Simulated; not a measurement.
**Sn, pressure series**

Start from Sn in the diamond structure (space group Fd-3m, No. 227).

```
CELL_PARAMETERS angstrom
      0.00000     3.23669     3.23669
      3.23669     0.00000     3.23669
      3.23669     3.23669     0.00000
ATOMIC_POSITIONS crystal
  Sn 0.00000 0.00000 0.00000
  Sn 0.25000 0.25000 0.25000
```

Cell and atoms are relaxed at each pressure.

The values are results of LDA (PAW; 420 eV plane waves; without spin-orbit coupling), not measurements.

Two rows of this table had their results exchanged by mistake.

| pressure | volume per atom (Å³) | shortest distance (Å) | band gap |
|---|---|---|---|
| pressure −2 GPa | 32.51 | 2.764 | zero |
| pressure −1 GPa | 34.73 | 2.825 | zero |
| pressure 0.9 GPa | 33.27 | 2.785 | zero |
| pressure 2.1 GPa | 35.69 | 2.851 | zero |
| pressure 4.5 GPa | 31.24 | 2.727 | zero |
| pressure 9 GPa | 29.42 | 2.673 | 0.11 eV |
| pressure 15 GPa | 27.66 | 2.619 | 0.19 eV |
| pressure 22.5 GPa | 26.04 | 2.567 | 0.07 eV |
| pressure 30 GPa | 24.79 | 2.525 | zero |

**Question.** Which two?

**Answer.** The rows for pressure −2 GPa and pressure 2.1 GPa: the volume has to fall steadily with pressure, so 35.69 Å³ belongs to pressure −2 GPa and 32.51 Å³ to pressure 2.1 GPa.

Load acts through the strain it causes; cell and atoms are relaxed under it. Stability against distortions was not tested. Grey tin turns to the denser white tin near room temperature even without pressure, and pressure favours white tin further; that phase was not computed, so the strongly compressed diamond cells here are hypothetical. The zero gap near ambient pressure is real: grey tin is a zero-gap semimetal. The small gaps under pressure are less certain, since spin-orbit coupling, left out here, raises the valence band top and can shrink or close them.
